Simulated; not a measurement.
# InSb under a change: biaxial strain −1.67 %, plane normal [111], relaxed out of plane

Base system: InSb in the zinc blende structure (space group F-43m, No. 216; a = 6.635 Å). Axes: x, y, z lie along the cube axes.

One thing is altered: compressive biaxial strain of 1.67 % in the plane normal to [111], as in epitaxy on a mismatched substrate; the out-of-plane cell vector and the atoms relax.

Method: DFT with PBE, PAW potentials and a 420 eV plane-wave cutoff, no spin-orbit coupling. k-mesh 12×12×12 (Γ-centred); smearing 0.05 eV (Fermi–Dirac).

The volume per atom falls by 0.88 Å³, from 36.51 Å³ to 35.63 Å³ and the space group becomes R3m (No. 160) (base: F-43m (No. 216)). The shortest interatomic distance decreases by 0.028 Å, from 2.873 Å to 2.845 Å and the energy grows by 5.2 meV/atom. The pressure (mean of the normal stresses, compression positive) goes from zero to 0.9 GPa and the band gap stays zero. The out-of-plane strain comes out as +0.94 % (rough) and the mean in-plane stress (compression positive) amounts to +1.4 GPa (rough).

Final structure (turned so that z lies along the plane normal):

```
CELL_PARAMETERS angstrom
      4.61340     0.00000     0.00000
      2.30670     3.99532     0.00000
      2.30670    -1.33177     3.86664
ATOMIC_POSITIONS crystal
  In 0.99723 0.00138 0.00415
  Sb 0.50277 0.24862 0.74585
```

Without a gap, meshes like the base's 12×12×12 leave anisotropic stresses uncertain by several tenths of a GPa, and small strain energies with them. Spin-orbit coupling, missing from the scalar runs, can matter with Sb. No phonon test of stability was made. All final runs are without spin polarisation. A zero or small gap of InSb can be the functional's error rather than a property of the material.
